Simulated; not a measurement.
```
Y
1.0
    3.65287     0.00000     0.00000
   -1.82643     3.16347     0.00000
    0.00000     0.00000    40.10988
Y
14
Direct
  0.00000   0.00000   0.00079
  0.33333   0.66667   0.07173
  0.00000   0.00000   0.14286
  0.33333   0.66667   0.21399
  0.00000   0.00000   0.28492
  0.33333   0.66667   0.35657
  0.66667   0.33333   0.42914
  0.00000   0.00000   0.50079
  0.66667   0.33333   0.57173
  0.00000   0.00000   0.64286
  0.66667   0.33333   0.71399
  0.00000   0.00000   0.78492
  0.66667   0.33333   0.85657
  0.33333   0.66667   0.92914
```

Computed with PBE (plane waves to 420 eV, PAW). No spin–orbit coupling. Its k-point mesh 27×27×3, Fermi–Dirac width 0.1 eV.

Question: This stack holds a planar fault. Which, and at what energy?

Answer: 2 × I2 fault in 2H of Y, layers hhhhhcchhhhhcc; about 85 mJ/m² each.
